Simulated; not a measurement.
A geometry from early in the relaxation of the (000-1) surface of wurtzite AlN, N-terminated, 2x2 with 3 NH2 on 4 top atoms (bottom of the slab: 3 H on 4 bottom sites).

```
CELL_PARAMETERS angstrom
      6.26051     0.00000     0.00000
     -3.13025     5.42176     0.00000
      0.00000     0.00000    30.50000
ATOMIC_POSITIONS crystal
  Al 0.33045 0.16954 0.31538
  Al 0.83904 0.16952 0.31535
  Al 0.33047 0.66095 0.31535
  Al 0.83331 0.66669 0.32868
  N  0.16663 0.33338 0.33958
  N  0.66560 0.33114 0.33852
  N  0.16885 0.83440 0.33852
  N  0.66554 0.83445 0.33850
  Al 0.16667 0.33333 0.40110
  Al 0.66667 0.33333 0.40110
  Al 0.16667 0.83333 0.40110
  Al 0.66667 0.83333 0.40110
  N  0.33333 0.16667 0.42060
  N  0.83333 0.16667 0.42060
  N  0.33333 0.66667 0.42060
  N  0.83333 0.66667 0.42060
  Al 0.33269 0.16545 0.48270
  Al 0.83217 0.16437 0.48289
  Al 0.33347 0.66579 0.48292
  Al 0.83227 0.66582 0.48320
  N  0.16588 0.33167 0.50326
  N  0.66581 0.33179 0.50326
  N  0.16601 0.83225 0.50325
  N  0.66592 0.83178 0.50410
  Al 0.16404 0.33114 0.56526
  Al 0.66710 0.33120 0.56530
  Al 0.16425 0.82864 0.56529
  Al 0.66473 0.82939 0.56695
  N  0.33200 0.16400 0.58621
  N  0.83290 0.16587 0.58642
  N  0.32814 0.66161 0.58620
  N  0.83343 0.66159 0.58623
  Al 0.32569 0.15143 0.64785
  Al 0.81882 0.13768 0.64873
  Al 0.34131 0.66200 0.64878
  Al 0.82063 0.66201 0.64881
  N  0.16048 0.32182 0.66836
  N  0.66130 0.32181 0.66837
  N  0.15965 0.81933 0.66791
  N  0.65999 0.82008 0.66764
  H  0.33097 0.16903 0.26311
  H  0.83804 0.16905 0.26308
  H  0.33094 0.66196 0.26308
  N  0.16759 0.34044 0.71582
  H  0.30588 0.34978 0.73368
  H  0.05168 0.37851 0.73293
  N  0.67281 0.34037 0.71582
  H  0.82671 0.37824 0.73293
  H  0.54378 0.34950 0.73369
  N  0.17494 0.84981 0.71528
  H  0.32537 0.86938 0.73151
  H  0.04413 0.86939 0.73153
```

Slab: 52 atoms, 14.2 Å thick at the start with caps and adatoms; k 4x4x1, smearing 0.025 eV, dipole-corrected; one frame; no symmetry held; no spin, no spin-orbit, no U.

Task: Which of the free atoms feel forces over three tenths of the largest in PBE, and what are they? Held atoms (counted from 1): 9, 10, 11, 12, 13, 14, 15, 16.

Result: 

| atom | Fx (eV/Å) | Fy | Fz |
|---|---|---|---|
| N44 | -0.61 | -0.42 | 0.67 |
| N47 | 0.61 | -0.42 | 0.66 |
| H46 | 0.61 | 0.24 | -0.54 |
| H48 | -0.60 | 0.23 | -0.54 |
| N50 | 0.00 | -0.07 | 0.81 |
| H51 | -0.10 | 0.11 | -0.38 |
| H52 | 0.10 | 0.11 | -0.38 |
